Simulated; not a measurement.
Starting geometry of a relaxation of a model of amorphous Si₃₀C₁₂N₂₄, as a machine-learned potential (CHGNet) left it. It is a model cell: composition and starting density were chosen by hand, and all elements were melted together.

```
CELL_PARAMETERS angstrom
      9.19452     0.00000     0.00000
      0.00000     9.19452     0.00000
      0.00000     0.00000     9.19452
ATOMIC_POSITIONS crystal
  Si 0.60761 0.54127 0.88707
  Si 0.02686 0.68502 0.48713
  Si 0.20578 0.47883 0.66591
  Si 0.11647 0.21255 0.16719
  Si 0.70426 0.99259 0.56021
  Si 0.64668 0.47743 0.29698
  Si 0.95793 0.41152 0.33465
  Si 0.05449 0.21885 0.73026
  Si 0.34519 0.04745 0.09942
  Si 0.81937 0.08726 0.12719
  Si 0.34211 0.67692 0.72509
  Si 0.38246 0.40753 0.08332
  Si 0.37688 0.79257 0.50833
  Si 0.53364 0.90189 0.97432
  Si 0.89796 0.95308 0.79463
  Si 0.84638 0.44923 0.64750
  Si 0.79672 0.18236 0.42371
  Si 0.52061 0.17216 0.24218
  Si 0.31411 0.31892 0.40805
  Si 0.62904 0.81404 0.27770
  Si 0.84726 0.66999 0.05256
  Si 0.43221 0.05646 0.54354
  Si 0.90311 0.39284 0.97369
  Si 0.39715 0.31695 0.74465
  Si 0.03666 0.14629 0.48475
  Si 0.73393 0.73720 0.75185
  Si 0.36889 0.72607 0.25166
  Si 0.04089 0.66144 0.83259
  Si 0.23824 0.94262 0.78897
  Si 0.12527 0.60757 0.16711
  C  0.64791 0.10501 0.71657
  C  0.02027 0.56005 0.64691
  C  0.78131 0.39395 0.44241
  C  0.01836 0.55847 0.00728
  C  0.51091 0.16494 0.69441
  C  0.08490 0.90806 0.18844
  C  0.47233 0.87801 0.16364
  C  0.92354 0.92105 0.19168
  C  0.73960 0.07441 0.84066
  C  0.69000 0.04169 0.97880
  C  0.11747 0.28695 0.35930
  C  0.82343 0.80393 0.20414
  N  0.55875 0.90390 0.47056
  N  0.93899 0.24775 0.09618
  N  0.70735 0.55225 0.72128
  N  0.70411 0.13558 0.26722
  N  0.88482 0.77407 0.87948
  N  0.73309 0.50511 0.03386
  N  0.20763 0.31929 0.77700
  N  0.30645 0.56167 0.15969
  N  0.90212 0.32700 0.79060
  N  0.27788 0.25185 0.08106
  N  0.16256 0.03044 0.16414
  N  0.81689 0.86308 0.63713
  N  0.16901 0.78716 0.20009
  N  0.51009 0.36465 0.22684
  N  0.35294 0.40932 0.56426
  N  0.19830 0.76147 0.82309
  N  0.06737 0.03569 0.80537
  N  0.40534 0.15842 0.39432
  N  0.56304 0.64248 0.31611
  N  0.57788 0.73882 0.87155
  N  0.29706 0.94381 0.60291
  N  0.36824 0.98494 0.91968
  N  0.02970 0.57658 0.33080
  N  0.46173 0.42461 0.90235
```

Computed with PBE, scalar-relativistic without spin-orbit coupling (plane waves to 420 eV, PAW). Sampling: the zone centre alone; Fermi-Dirac width 0.02 eV; no spin polarisation. The cell is held.

Neighbours within Si-Si 2.60 Å, Si-C 2.19 Å, Si-N 2.22 Å, C-C 1.78 Å, C-N 1.76 Å, N-N 1.70 Å count as bonded. Two cations that share two anions don't count as bonded, nor two that share one unless they lie closer than Si-Si 2.38 Å, Si-C 2.00 Å, C-C 1.63 Å.

Task: What does the relaxation do?

Result: The energy falls by 70 meV/atom in 14 steps, and the largest force component goes from 2.29 to 0.017 eV/Å. Self-consistency was reached. Stress components of up to 2.4 GPa stay. Mean coordination at one set of cut-offs (all bonded neighbours count, Si-Si included): Si 3.83 to 3.97, C 3.42 to 3.42, N 3.08 to 3.08. A later run seeded with moments lost them.

Task: How do the atoms move (Å, apart from the cell's own change and a common shift)?

Result: 
```json
[
 {"atom": "Si13", "dx": "-0.78", "dy": "-0.12", "dz": "-0.08"},
 {"atom": "Si7", "dx": "0.31", "dy": "-0.06", "dz": "0.69"},
 {"atom": "Si6", "dx": "-0.25", "dy": "0.07", "dz": "0.38"},
 {"atom": "N43", "dx": "0.26", "dy": "0.12", "dz": "-0.05"},
 {"atom": "Si2", "dx": "0.22", "dy": "0.17", "dz": "0.06"},
 {"atom": "C41", "dx": "0.19", "dy": "0.02", "dz": "-0.20"},
 {"atom": "Si22", "dx": "0.12", "dy": "-0.17", "dz": "-0.15"},
 {"atom": "Si19", "dx": "0.18", "dy": "-0.08", "dz": "-0.15"},
 {"atom": "N56", "dx": "-0.14", "dy": "0.00", "dz": "0.20"},
 {"atom": "N60", "dx": "0.09", "dy": "-0.14", "dz": "-0.15"},
 {"atom": "C31", "dx": "-0.09", "dy": "-0.19", "dz": "0.04"},
 {"atom": "N65", "dx": "0.11", "dy": "-0.01", "dz": "0.19"},
 {"atom": "Si9", "dx": "-0.01", "dy": "0.17", "dz": "-0.12"},
 {"atom": "Si11", "dx": "-0.07", "dy": "-0.16", "dz": "-0.07"},
 {"atom": "Si5", "dx": "0.18", "dy": "0.02", "dz": "0.02"},
 {"atom": "N57", "dx": "-0.06", "dy": "-0.17", "dz": "-0.04"},
 {"atom": "Si20", "dx": "-0.01", "dy": "0.13", "dz": "0.13"},
 {"atom": "Si18", "dx": "0.12", "dy": "-0.05", "dz": "-0.13"},
 {"atom": "Si3", "dx": "-0.11", "dy": "-0.10", "dz": "-0.10"},
 {"atom": "N44", "dx": "0.00", "dy": "-0.08", "dz": "-0.15"},
 {"atom": "Si25", "dx": "0.14", "dy": "0.00", "dz": "-0.09"},
 {"atom": "C32", "dx": "-0.11", "dy": "0.12", "dz": "0.04"},
 {"atom": "Si27", "dx": "-0.10", "dy": "0.09", "dz": "-0.09"},
 {"atom": "N54", "dx": "0.12", "dy": "0.02", "dz": "0.10"},
 {"atom": "N48", "dx": "0.04", "dy": "0.04", "dz": "-0.14"},
 {"atom": "N62", "dx": "0.11", "dy": "0.06", "dz": "0.08"},
 {"atom": "N55", "dx": "-0.05", "dy": "-0.02", "dz": "-0.13"},
 {"atom": "C35", "dx": "-0.02", "dy": "-0.11", "dz": "-0.08"},
 {"atom": "Si15", "dx": "0.04", "dy": "0.02", "dz": "0.13"},
 {"atom": "N52", "dx": "-0.02", "dy": "0.06", "dz": "-0.12"},
 {"atom": "N46", "dx": "0.11", "dy": "0.07", "dz": "-0.03"},
 {"atom": "Si4", "dx": "-0.02", "dy": "0.02", "dz": "-0.12"},
 {"atom": "C38", "dx": "0.06", "dy": "0.01", "dz": "-0.11"},
 {"atom": "C36", "dx": "-0.01", "dy": "0.01", "dz": "-0.12"},
 {"atom": "Si17", "dx": "0.09", "dy": "0.06", "dz": "0.02"},
 {"atom": "N53", "dx": "0.03", "dy": "0.02", "dz": "-0.10"},
 {"atom": "C39", "dx": "-0.09", "dy": "-0.06", "dz": "0.02"},
 {"atom": "N58", "dx": "-0.01", "dy": "0.01", "dz": "-0.10"},
 {"atom": "N61", "dx": "-0.06", "dy": "0.08", "dz": "-0.02"},
 {"atom": "C34", "dx": "-0.04", "dy": "-0.04", "dz": "0.08"},
 {"atom": "Si21", "dx": "-0.06", "dy": "0.03", "dz": "0.07"},
 {"atom": "Si30", "dx": "-0.05", "dy": "-0.03", "dz": "0.07"},
 {"atom": "Si28", "dx": "0.05", "dy": "-0.01", "dz": "0.08"},
 {"atom": "Si10", "dx": "0.07", "dy": "-0.05", "dz": "-0.04"},
 {"atom": "N64", "dx": "0.02", "dy": "0.04", "dz": "-0.08"},
 {"atom": "Si26", "dx": "0.05", "dy": "0.03", "dz": "0.07"},
 {"atom": "N47", "dx": "0.04", "dy": "-0.02", "dz": "0.07"},
 {"atom": "Si24", "dx": "-0.04", "dy": "-0.07", "dz": "0.02"},
 {"atom": "N45", "dx": "-0.04", "dy": "0.07", "dz": "0.00"},
 {"atom": "C40", "dx": "-0.06", "dy": "-0.03", "dz": "0.04"},
 {"atom": "Si23", "dx": "-0.08", "dy": "0.00", "dz": "0.02"},
 {"atom": "C42", "dx": "-0.07", "dy": "0.03", "dz": "0.03"},
 {"atom": "N49", "dx": "-0.06", "dy": "-0.03", "dz": "-0.01"},
 {"atom": "C33", "dx": "0.01", "dy": "0.02", "dz": "0.07"},
 {"atom": "Si14", "dx": "-0.03", "dy": "-0.03", "dz": "0.05"},
 {"atom": "Si1", "dx": "-0.03", "dy": "0.06", "dz": "-0.01"},
 {"atom": "Si8", "dx": "-0.06", "dy": "-0.01", "dz": "-0.01"},
 {"atom": "Si16", "dx": "-0.04", "dy": "0.03", "dz": "0.03"},
 {"atom": "N51", "dx": "-0.05", "dy": "0.02", "dz": "-0.01"},
 {"atom": "N63", "dx": "0.02", "dy": "0.04", "dz": "-0.02"},
 {"atom": "N59", "dx": "0.01", "dy": "0.04", "dz": "0.01"},
 {"atom": "C37", "dx": "-0.01", "dy": "0.02", "dz": "0.03"},
 {"atom": "Si29", "dx": "0.00", "dy": "0.02", "dz": "-0.03"},
 {"atom": "N66", "dx": "0.02", "dy": "-0.02", "dz": "0.01"},
 {"atom": "N50", "dx": "-0.03", "dy": "0.01", "dz": "0.01"},
 {"atom": "Si12", "dx": "-0.01", "dy": "0.03", "dz": "0.00"}
]
```
